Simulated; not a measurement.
Start of a relaxation of (Si)1/(GaP)9 zinc blende (110) superlattice on Si:

```yaml
crystal:
  lattice:
    - [3.86904, 0.00000, 0.00000]
    - [0.00000, 5.46735, 0.00000]
    - [0.00000, 0.00000, 19.56165]
  atoms:
    - { symbol: Si, position: [0.00000, 0.00000, 0.00000] }
    - { symbol: Si, position: [0.50000, 0.25000, 0.00000] }
    - { symbol: Ga, position: [0.50000, 0.50000, 0.09951] }
    - { symbol: P, position: [0.00000, 0.75000, 0.09951] }
    - { symbol: Ga, position: [0.00000, 0.00000, 0.19963] }
    - { symbol: P, position: [0.50000, 0.25000, 0.19963] }
    - { symbol: Ga, position: [0.50000, 0.50000, 0.29975] }
    - { symbol: P, position: [0.00000, 0.75000, 0.29975] }
    - { symbol: Ga, position: [0.00000, 0.00000, 0.39988] }
    - { symbol: P, position: [0.50000, 0.25000, 0.39988] }
    - { symbol: Ga, position: [0.50000, 0.50000, 0.50000] }
    - { symbol: P, position: [0.00000, 0.75000, 0.50000] }
    - { symbol: Ga, position: [0.00000, 0.00000, 0.60012] }
    - { symbol: P, position: [0.50000, 0.25000, 0.60012] }
    - { symbol: Ga, position: [0.50000, 0.50000, 0.70025] }
    - { symbol: P, position: [0.00000, 0.75000, 0.70025] }
    - { symbol: Ga, position: [0.00000, 0.00000, 0.80037] }
    - { symbol: P, position: [0.50000, 0.25000, 0.80037] }
    - { symbol: Ga, position: [0.50000, 0.50000, 0.90049] }
    - { symbol: P, position: [0.00000, 0.75000, 0.90049] }
```

Level of theory: PBE (plane waves to 420 eV, PAW). Scalar-relativistic, without spin–orbit coupling. Its k-point mesh 6×5×2, Fermi–Dirac width 0.01 eV.

Held fixed: cell quantities a, b, angles; free forces relaxed under 0.02 eV/Å.

Q: What does it relax into, and how much energy is released?

A: The energy falls by 0.102 eV, and the end has space group Pmm2, which the start had and the run cannot lower.

```yaml
crystal:
  lattice:
    - [3.86904, 0.00000, 0.00000]
    - [0.00000, 5.46735, 0.00000]
    - [0.00000, 0.00000, 19.50711]
  atoms:
    - { symbol: Si, position: [0.00000, 0.98118, 0.00000] }
    - { symbol: Si, position: [0.50000, 0.22471, 0.00000] }
    - { symbol: Ga, position: [0.50000, 0.48982, 0.09829] }
    - { symbol: P, position: [0.00000, 0.74778, 0.09807] }
    - { symbol: Ga, position: [0.00000, 0.00557, 0.19841] }
    - { symbol: P, position: [0.50000, 0.25649, 0.20080] }
    - { symbol: Ga, position: [0.50000, 0.50382, 0.30047] }
    - { symbol: P, position: [0.00000, 0.75525, 0.29883] }
    - { symbol: Ga, position: [0.00000, 0.00377, 0.39946] }
    - { symbol: P, position: [0.50000, 0.25505, 0.40018] }
    - { symbol: Ga, position: [0.50000, 0.50376, 0.50000] }
    - { symbol: P, position: [0.00000, 0.75525, 0.50000] }
    - { symbol: Ga, position: [0.00000, 0.00377, 0.60054] }
    - { symbol: P, position: [0.50000, 0.25505, 0.59982] }
    - { symbol: Ga, position: [0.50000, 0.50382, 0.69953] }
    - { symbol: P, position: [0.00000, 0.75525, 0.70117] }
    - { symbol: Ga, position: [0.00000, 0.00557, 0.80159] }
    - { symbol: P, position: [0.50000, 0.25649, 0.79920] }
    - { symbol: Ga, position: [0.50000, 0.48982, 0.90171] }
    - { symbol: P, position: [0.00000, 0.74778, 0.90193] }
```
